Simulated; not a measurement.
Take GaAs in the zinc blende structure (space group F-43m, No. 216) as the base.

```yaml
crystal:
  lattice:
    - [0.00000, 2.83335, 2.83335]
    - [2.83335, 0.00000, 2.83335]
    - [2.83335, 2.83335, 0.00000]
  atoms:
    - { symbol: As, position: [0.75000, 0.75000, 0.75000] }
    - { symbol: Ga, position: [0.00000, 0.00000, 0.00000] }
```

The other end (x = 1) is AlAs in the zinc blende structure (space group F-43m, No. 216): 22.88 Å³/atom, gap 1.82 eV.

Computed with r2SCAN, spin-orbit coupling left out.

Before the change:

* **Valence-band top at Γ**: 0.00, 0.00, 0.00 eV
* **Electron mass**: 0.051 mₑ (at Γ)

One thing is altered: a fraction x = 0.5 of the Ga sites is given to Al, ordered in a cell of 4 atoms (starting symmetry R3m) and fully relaxed.

Tabulated Pauling electronegativity and covalent radius: Ga 1.81, 1.22 Å; Al 1.61, 1.21 Å.

Starting cell:

```yaml
crystal:
  lattice:
    - [-2.83616, 2.83616, 0.00000]
    - [-2.83616, 0.00000, -2.83616]
    - [-5.67233, -2.83616, 2.83616]
  atoms:
    - { symbol: As, position: [0.12500, 0.12500, 0.62500] }
    - { symbol: As, position: [0.62500, 0.62500, 0.12500] }
    - { symbol: Ga, position: [0.00000, 0.00000, 0.00000] }
    - { symbol: Al, position: [0.50000, 0.50000, 0.50000] }
```

**Question.** What happens to the valence-band top at Γ?

**Answer.** The valence-band top at Γ (three highest levels, from the VBM) goes from 0.00, 0.00, 0.00 eV to 0.00, 0.00, -0.03 eV.

**Question.** Predict the new electron mass.

**Answer.** The electron mass goes from 0.051 mₑ (at Γ) to 0.13 mₑ along c, 0.077 mₑ across (at Γ).

These are small ordered cells, not random alloys; other orderings at the same x differ. Effective masses come from finite differences of ±0.01 Å⁻¹. Whether these cells are dynamically stable was not tested.
